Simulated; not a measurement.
Terminations of the (100) surface of rock-salt TiC, measured from the surface 'clean 1x1'. Atoms come from or go to: Ag: fcc Ag, B: alpha boron, C: graphite, Cr: bcc Cr, antiferromagnetic, Mo: bcc Mo, O: ½ O2(g), Pt: fcc Pt, Sc: hcp Sc, Si: silicon, Ta: bcc Ta, Ti: hcp Ti, V: bcc V. ΔE is the energy of forming the row's surface from that one (negative: more stable at these reservoirs); the vacuum level's shift is aligned on the shared bottom. No zero-point or thermal terms. These are constructed structures in small cells; real faces may alloy, dewet or reconstruct in larger ones, and not all known structures of the face are among them. Slabs of about 13 Å, Fermi-Dirac smearing of 0.1 eV. Bottom of the slabs: a bare face, its two planes held. Relaxed from the named starts with such symmetry as they have, on meshes of like density; energies extrapolated to zero smearing; spin only where a row says so; no spin-orbit coupling, no U. Brackets mark spin-polarised runs, whose order is one that fits the cell. A dash marks a value that is undefined for that row (no clear gap, or no work function of a gapped slab) or was not read reliably on its mesh.

All values below come from PBE (plane waves to 420 eV, PAW).

```
surface                                                                              atoms added per 1x1  ΔE per 1x1 (eV)  shift of the vacuum level (eV)  work function (eV)
------------------------------------------------------------------------------  ------------------------  ---------------  ------------------------------  ------------------
Sc on all Ti sites of the second plane                                                      +1 Sc, -1 Ti             1.71                            0.49                5.07
a layer of Pt, one atom over each C                                                                +1 Pt             0.26                           -0.16                4.31
Mo on all Ti sites of the top plane                                                         +1 Mo, -1 Ti             1.29                           -0.57                3.94
a layer of Mo, one atom over each Ti (C–Mo bonds formed; C–Ti bonds broke)                         +1 Mo             2.90                            0.36                4.93
top plane replaced by VO [spin, 1.7 μB a cell]                                   -1 C, +1 O, -1 Ti, +1 V       (withheld)                           -1.85                2.67
a layer of Ag, one atom over each Ti                                                               +1 Ag             0.88                            0.14                4.66
a layer of Ta, one atom over each C                                                                +1 Ta       (withheld)                           -0.40                4.19
Cr on half the Ti sites of the top plane, c(2x2) [spin start, no net moment]            +0.5 Cr, -0.5 Ti       (withheld)                           -0.19                4.30
Si on half the Ti sites of the top plane, c(2x2)                                        +0.5 Si, -0.5 Ti             1.84                            0.22                4.70
B on half the C sites of the top plane, c(2x2)                                            +0.5 B, -0.5 C             0.58                            0.52                5.05
top plane replaced by CrO [spin, 3.2 μB a cell]                                 -1 C, +1 Cr, +1 O, -1 Ti       (withheld)                           -1.55                2.93
Ta on all Ti sites of the top plane                                                         +1 Ta, -1 Ti             0.04                           -1.00                3.53
```

### Question
Complete the blanks.

### Answer

- top plane replaced by VO [spin, 1.7 μB a cell], ΔE per 1x1 (eV): -2.29
- a layer of Ta, one atom over each C, ΔE per 1x1 (eV): 0.76
- Cr on half the Ti sites of the top plane, c(2x2) [spin start, no net moment], ΔE per 1x1 (eV): 0.94
- top plane replaced by CrO [spin, 3.2 μB a cell], ΔE per 1x1 (eV): -1.44
